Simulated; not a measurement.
Start of a relaxation of (InP)6/(MgS)4 wurtzite (10-10) superlattice on InP (InP and MgS held in this type, which need not be the stable form):

```
CELL_PARAMETERS angstrom
      4.20770     0.00000     0.00000
      0.00000     6.90156     0.00000
      0.00000     0.00000    35.33042
ATOMIC_POSITIONS crystal
  In 0.00000 0.00000 0.00000
  P  0.00000 0.37600 0.00000
  In 0.50000 0.50000 0.03437
  P  0.50000 0.87600 0.03437
  In 0.50000 0.00000 0.10311
  P  0.50000 0.37600 0.10311
  In 0.00000 0.50000 0.13747
  P  0.00000 0.87600 0.13747
  In 0.00000 0.00000 0.20621
  P  0.00000 0.37600 0.20621
  In 0.50000 0.50000 0.24058
  P  0.50000 0.87600 0.24058
  In 0.50000 0.00000 0.30932
  P  0.50000 0.37600 0.30932
  In 0.00000 0.50000 0.34369
  P  0.00000 0.87600 0.34369
  In 0.00000 0.00000 0.41242
  P  0.00000 0.37600 0.41242
  In 0.50000 0.50000 0.44679
  P  0.50000 0.87600 0.44679
  In 0.50000 0.00000 0.51553
  P  0.50000 0.37600 0.51553
  In 0.00000 0.50000 0.54990
  P  0.00000 0.87600 0.54990
  Mg 0.00000 0.00000 0.61605
  S  0.00000 0.37600 0.61605
  Mg 0.50000 0.50000 0.64783
  S  0.50000 0.87600 0.64783
  Mg 0.50000 0.00000 0.71139
  S  0.50000 0.37600 0.71139
  Mg 0.00000 0.50000 0.74317
  S  0.00000 0.87600 0.74317
  Mg 0.00000 0.00000 0.80673
  S  0.00000 0.37600 0.80673
  Mg 0.50000 0.50000 0.83851
  S  0.50000 0.87600 0.83851
  Mg 0.50000 0.00000 0.90207
  S  0.50000 0.37600 0.90207
  Mg 0.00000 0.50000 0.93385
  S  0.00000 0.87600 0.93385
```

Level of theory: PBE (plane waves to 420 eV, PAW). Spin–orbit coupling is left out. Its k-point mesh 6×4×1, Fermi–Dirac width 0.01 eV.

Held fixed: cell quantities a, b, angles; free forces relaxed under 0.02 eV/Å.

Task: What does it relax into, and how much energy is released?

Result: The energy falls by 0.249 eV, and the end has space group Pmc2_1, which the start had and the run cannot lower.

```
CELL_PARAMETERS angstrom
      4.20770     0.00000     0.00000
      0.00000     6.90156     0.00000
      0.00000     0.00000    35.34466
ATOMIC_POSITIONS crystal
  In 0.00000 0.00689 0.00254
  P  0.00000 0.37663 0.99936
  In 0.50000 0.48778 0.03476
  P  0.50000 0.86580 0.03400
  In 0.50000 0.99376 0.10295
  P  0.50000 0.36823 0.10378
  In 0.00000 0.49288 0.13792
  P  0.00000 0.86773 0.13720
  In 0.00000 0.99356 0.20596
  P  0.00000 0.36818 0.20663
  In 0.50000 0.49349 0.24090
  P  0.50000 0.86818 0.24029
  In 0.50000 0.99349 0.30900
  P  0.50000 0.36818 0.30961
  In 0.00000 0.49356 0.34393
  P  0.00000 0.86818 0.34327
  In 0.00000 0.99288 0.41198
  P  0.00000 0.36773 0.41270
  In 0.50000 0.49376 0.44695
  P  0.50000 0.86823 0.44612
  In 0.50000 0.98778 0.51514
  P  0.50000 0.36580 0.51590
  In 0.00000 0.50689 0.54735
  P  0.00000 0.87663 0.55054
  Mg 0.00000 0.00934 0.61736
  S  0.00000 0.38102 0.61752
  Mg 0.50000 0.51496 0.64722
  S  0.50000 0.88176 0.64733
  Mg 0.50000 0.01203 0.71241
  S  0.50000 0.38283 0.71265
  Mg 0.00000 0.51237 0.74250
  S  0.00000 0.88256 0.74201
  Mg 0.00000 0.01237 0.80740
  S  0.00000 0.38256 0.80789
  Mg 0.50000 0.51203 0.83749
  S  0.50000 0.88283 0.83725
  Mg 0.50000 0.01496 0.90268
  S  0.50000 0.38176 0.90256
  Mg 0.00000 0.50934 0.93254
  S  0.00000 0.88102 0.93238
```
